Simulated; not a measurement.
**Report: rocksalt SrO (Fm-3m), hydrostatic pressure**

Cell and atoms are relaxed with PBEsol to each stress (compression positive); bands and masses by r2SCAN, rigid bands (plane waves, PAW, scalar-relativistic).

```yaml
crystal:
  lattice:
    - [0.00000, 2.56121, 2.56121]
    - [2.56121, 0.00000, 2.56121]
    - [2.56121, 2.56121, 0.00000]
  atoms:
    - { symbol: Sr, position: [0.00000, 0.00000, 0.00000] }
    - { symbol: O, position: [0.50000, 0.50000, 0.50000] }
```

```csv
stress (GPa),ln(V/V₀) (%),gap (eV),mean mₑ*
-5.40,6.68,3.812,0.53
-3.60,4.21,3.806,0.53
-1.80,2.00,3.798,0.52
0,0,3.791,0.51
1.80,-1.84,3.781,0.51
3.60,-3.54,3.770,0.51
7.20,-6.61,3.750,0.50
10.80,-9.32,3.705,0.49
```

 Masses are conductivity masses at 300 K in electron masses, harmonic means over x, y and z.

Problem. Estimate the bulk modulus from the two loads next to zero.

Solution. B ≈ −Δp/Δln V = 3.60 GPa/3.84 % = 94 GPa (PBEsol), a mean over this interval.

Problem. How fast does the gap move on either side of zero load?

Solution. Under tension, (3.812 − 3.791) eV over -5.40 GPa = -4 meV/GPa, or about 0.3 eV per unit ln V; under compression, (3.750 − 3.791) eV over 7.20 GPa = -6 meV/GPa, or about 0.6 eV per unit ln V. The two slopes part by 2 meV/GPa; gaps are resolved to about 0.01 eV, which allows 3 meV/GPa, so these two slopes alone can't be told apart. The last row does show a bend: from 7.20 to 10.80 GPa the gap falls from 3.750 to 3.705 eV, more than over the whole first 7.20 GPa, so one slope doesn't serve for the full range.

Masses are those of dilute carriers in rigid bands with one relaxation time, without polarons. Third decimals of gaps are kept for the arithmetic. Spin-orbit coupling is left out; it splits the top of the valence band and so changes the gap and its response. Every relaxation keeps the rocksalt phase (space group Fm-3m under this load), so a transition, a distortion that breaks the symmetry or fracture can't show.
